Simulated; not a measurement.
O on the 1x1 (101) surface of anatase TiO2 (cut with top plane O), one in a 2x1 cell, started at the site 'over Ti at depth 0.9 Å'

Computed with r2SCAN, at the PBE geometry (plane waves to 500 eV, PAW).

Slab: 37 atoms, 9.4 Å thick at the start under the adsorbate (thin: gaps and levels are the slab's own); k 3x4x1, smearing 0.01 eV, dipole-corrected; single point; no symmetry held, on the structure that PBE left; spin-polarised, ending with about 2.0 μB a cell; orders that need a larger cell were not tried, no spin-orbit, no U, no dispersion correction. The program's check for a lower electronic state was not made.

* **adsorption energy against ½ O2(g) at the same level**: 2.19 eV
* **gap of the slab on its k-mesh**: 1.42 eV
* **highest filled level below the top vacuum level**: 8.15 eV
* **change of the step from the bottom to the top vacuum level, against the clean slab**: 0.32 eV
* **height of the binding atom over the mean of the host atoms within 0.3 Å of the top one**: 1.027 Å
* **magnetic moment of the cell**: 2.00 μB
* **nearest host atoms of the binding atom**: Ti at 1.99 Å, O at 2.20 Å, O at 2.25 Å
* **note**: the adsorbate left its starting site by 0.7 Å; it ended as a spin-triplet O adatom, started with 2 μB on it, and not as a non-magnetic peroxide with a surface O, which is usually the more stable form, so the adsorption energy is that of this local minimum

A negative adsorption energy means that the adsorbate is more stable on the surface than in its reference.
